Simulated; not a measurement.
End structure of O on the 1x1 (111) surface of fcc Au (the real clean face reconstructs), one in a 3x3 cell, started at the site 'hollow Au-Au-Au over Au at depth 4.8 Å':

```yaml
crystal:
  lattice:
    - [8.81878, 0.00000, 0.00000]
    - [-4.40939, 7.63729, 0.00000]
    - [0.00000, 0.00000, 26.50000]
  atoms:
    - { symbol: Au, position: [0.11111, 0.22222, 0.36414] }
    - { symbol: Au, position: [0.11111, 0.55556, 0.36414] }
    - { symbol: Au, position: [0.11111, 0.88889, 0.36414] }
    - { symbol: Au, position: [0.44444, 0.22222, 0.36414] }
    - { symbol: Au, position: [0.44444, 0.55556, 0.36414] }
    - { symbol: Au, position: [0.44444, 0.88889, 0.36414] }
    - { symbol: Au, position: [0.77778, 0.22222, 0.36414] }
    - { symbol: Au, position: [0.77778, 0.55556, 0.36414] }
    - { symbol: Au, position: [0.77778, 0.88889, 0.36414] }
    - { symbol: Au, position: [0.22222, 0.11111, 0.45529] }
    - { symbol: Au, position: [0.22222, 0.44444, 0.45529] }
    - { symbol: Au, position: [0.22222, 0.77778, 0.45529] }
    - { symbol: Au, position: [0.55556, 0.11111, 0.45529] }
    - { symbol: Au, position: [0.55556, 0.44444, 0.45529] }
    - { symbol: Au, position: [0.55556, 0.77778, 0.45529] }
    - { symbol: Au, position: [0.88889, 0.11111, 0.45529] }
    - { symbol: Au, position: [0.88889, 0.44444, 0.45529] }
    - { symbol: Au, position: [0.88889, 0.77778, 0.45529] }
    - { symbol: Au, position: [0.00247, 0.00123, 0.54628] }
    - { symbol: Au, position: [0.00179, 0.33155, 0.54515] }
    - { symbol: Au, position: [0.00179, 0.67024, 0.54515] }
    - { symbol: Au, position: [0.33210, 0.00123, 0.54628] }
    - { symbol: Au, position: [0.33210, 0.33087, 0.54628] }
    - { symbol: Au, position: [0.33180, 0.66590, 0.54385] }
    - { symbol: Au, position: [0.66743, 0.00153, 0.54385] }
    - { symbol: Au, position: [0.66309, 0.33155, 0.54515] }
    - { symbol: Au, position: [0.66743, 0.66590, 0.54385] }
    - { symbol: Au, position: [0.10030, 0.23303, 0.63902] }
    - { symbol: Au, position: [0.11040, 0.55520, 0.63507] }
    - { symbol: Au, position: [0.10030, 0.86727, 0.63902] }
    - { symbol: Au, position: [0.46606, 0.23303, 0.63902] }
    - { symbol: Au, position: [0.44686, 0.56039, 0.63419] }
    - { symbol: Au, position: [0.44686, 0.88647, 0.63419] }
    - { symbol: Au, position: [0.77813, 0.22293, 0.63507] }
    - { symbol: Au, position: [0.77813, 0.55520, 0.63507] }
    - { symbol: Au, position: [0.77294, 0.88647, 0.63419] }
    - { symbol: O, position: [0.22222, 0.11111, 0.67883] }
```

Set-up: 37 atoms, 7.2 Å thick at the start under the adsorbate (thin: gaps and levels are the slab's own); mesh 4x4x1; 0.1 eV smearing; dipole correction on; 18 atoms held, the rest relaxed; symmetry of the start imposed; spin-polarised, no spin-orbit, no U, no dispersion correction. The starting moment vanished. At the end it is bonded to 3 Au. In PBE it is, or lies within 0.03 eV of, the lowest of the starts that converged.

A negative adsorption energy means that the adsorbate is more stable on the surface than in its reference.

Task: Predict the change of the step from the bottom to the top vacuum level, against the clean slab from PBE.

Result: 0.30 eV

Task: What work function of the top face does PBE give?

Result: 5.47 eV

Task: Give the adsorption energy against ½ O2(g) at the level PBE.

Result: -0.060 eV

Task: What is the computed change of the work function (PBE)?

Result: 0.35 eV
